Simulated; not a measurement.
Consider a (110) superlattice of 3 layers of Si and 3 of GaP (both in the zinc blende type), in-plane lattice that of Si; the cell holds Si6Ga3P3.

All values below come from PBE (plane waves to 420 eV, PAW). No spin–orbit coupling; PBE gaps are too small against experiment. Its k-point mesh 6×5×2, Fermi–Dirac width 0.01 eV.

**Question.** Predict its period and gap.

**Answer.** 
- period: 11.67 Å
- in-plane lattice vector: 3.869 Å
- strain of bulk GaP held on this lattice, in plane and along the normal: -0.63 and -0.70 %, then +0.36 % (for cubic Si and GaP the two in-plane strains would be equal; their small difference is numerical, from a computed Si cell that is not quite cubic)
- PBE gap of the superlattice over the mesh and listed points off it: 0.86 eV
